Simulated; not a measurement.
**A constructed model of the (111) surface of fcc Ni, ferromagnetic, a pseudomorphic layer of Cr in the host's stacking (bottom of the slab: a bare face, its two planes held)**

Calculation: PBE (plane waves to 420 eV, PAW).

Slab: 7 atoms, 12.5 Å thick at the start; k 17x17x1, smearing 0.1 eV, dipole-corrected; 2 atoms held, the rest relaxed; symmetry of the start imposed; spin-polarised, started with 3 μB on Cr parallel to the Ni moments, the Cr layer ending almost non-magnetic; other magnetic states of the layer may lie lower, and orders that need a larger cell were not tried, no spin-orbit, no U. In PBE it is, or lies within 0.01 eV a 1x1 cell of, the lowest of the 2 structures of its composition computed so far; larger cells were not tried.

* **work function of the top face**: 5.44 eV
* **energy released by relaxation** (depends on the chosen start, with the Cr layer 0.31 Å higher than where it ends): 0.25 eV
* **magnetic moment of the cell**: 3.08 μB
* **cost**: very roughly 8 core-minutes
